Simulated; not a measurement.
By PBEsol, the system below comes out a metal.

Data:

```
CELL_PARAMETERS angstrom
      2.85595     0.00000     0.00000
      0.00000     2.85595     0.00000
      1.42798    -1.42798     2.01946
ATOMIC_POSITIONS crystal
  Al 0.00000 0.00000 0.00000
```

Space group of this cell: Fm-3m, fcc (Cu type). The cell is taken as given; by PBEsol its mean pressure is -1.4 GPa.

The current runs along the normal of the first two printed vectors, the (001) plane. All runs by the program, plane waves and PAW, without spin-orbit coupling; the base is PBEsol. G/A is the ballistic conductance per area of the perfect crystal, from channels counted on a 32×32 k-mesh across the current (34×34 in the two runs scaled by 0.98) and averaged over 0.1 eV about the Fermi level.

```tsv
run	mean pressure (GPa)	G/A, both spins (10¹⁵ S/m²)
base	-1.4	1.54
all lengths scaled by 0.98	3.9	1.51
all lengths scaled by 1.02	-5.3	1.54
lengths across the current scaled by 0.98, ions clamped	2.0	(withheld)
lengths across the current scaled by 1.02, ions clamped	-4.1	(withheld)
lengths along the current scaled by 0.97, ions clamped	1.1	1.51
lengths along the current scaled by 1.03, ions clamped	-3.4	1.57
```

Problem. What belongs in the gaps?

Solution. 
- lengths across the current scaled by 0.98, ions clamped, G/A, both spins (10¹⁵ S/m²): 1.55
- lengths across the current scaled by 1.02, ions clamped, G/A, both spins (10¹⁵ S/m²): 1.55

Both are essentially unchanged from the base's 1.54: a difference this small is within the graininess of counting channels on these meshes, so its sign means nothing.
